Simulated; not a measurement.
Starting structure for the (210) surface of zinc-blende InP in its 1x1 cell (cut with top plane P, bottom plane P), relaxed from an ideal cut (the real face may reconstruct), outermost plane spacing 0.67 Å in the ideal cut (one of several cuts of this face), with 1 P a cell over the bulk's ratio.

```yaml
crystal:
  lattice:
    - [5.96000, 0.00000, 0.00000]
    - [-2.98000, 6.66348, 0.00000]
    - [0.00000, 0.00000, 27.00000]
  atoms:
    - { symbol: P, position: [0.40000, 0.30000, 0.30256] }
    - { symbol: In, position: [0.30000, 0.60000, 0.32724] }
    - { symbol: P, position: [0.70000, 0.90000, 0.35192] }
    - { symbol: In, position: [0.60000, 0.20000, 0.37660] }
    - { symbol: P, position: [0.00000, 0.50000, 0.40128] }
    - { symbol: In, position: [0.90000, 0.80000, 0.42596] }
    - { symbol: P, position: [0.30000, 0.10000, 0.45064] }
    - { symbol: In, position: [0.20000, 0.40000, 0.47532] }
    - { symbol: P, position: [0.60000, 0.70000, 0.50000] }
    - { symbol: In, position: [0.50000, 0.00000, 0.52468] }
    - { symbol: P, position: [0.90000, 0.30000, 0.54936] }
    - { symbol: In, position: [0.80000, 0.60000, 0.57404] }
    - { symbol: P, position: [0.20000, 0.90000, 0.59872] }
    - { symbol: In, position: [0.10000, 0.20000, 0.62340] }
    - { symbol: P, position: [0.50000, 0.50000, 0.64808] }
    - { symbol: In, position: [0.40000, 0.80000, 0.67276] }
    - { symbol: P, position: [0.80000, 0.10000, 0.69744] }
```

All values below come from PBE (plane waves to 420 eV, PAW).

Set-up: 17 atoms, In8P9, 10.7 Å thick at the start; mesh 5x4x1; 0.025 eV smearing; dipole correction on; all atoms relaxed; no symmetry held; spin-polarised from one start with parallel moments (other orders not tried), no spin-orbit, no U.

Problem. Which atoms move most when this structure relaxes, how far, and what energy is gained?

Solution. the energy falls by 2.24 eV; 2 P–P bonds formed; 2 In–P bonds broke. Moves over a fifth of the largest (Å, atoms counted from 1):

```
atom     Δx     Δy     Δz
----  -----  -----  -----
P1    -0.86  -1.09   0.25
P17   -0.86   1.09  -0.25
P15    0.52  -0.44   0.11
In16   0.43   0.49  -0.24
In2    0.41  -0.49   0.23
P3     0.52   0.43  -0.11
```

Path of the relaxation:

| step | E − E_final (eV) |
|---|---|
| 1 | 2.239 |
| 3 | 1.183 |
| 5 | 0.934 |
| 7 | 0.813 |
| 10 | 0.587 |
| 13 | 0.062 |
| 15 | 0.005 |
| 17 | 0.000 |
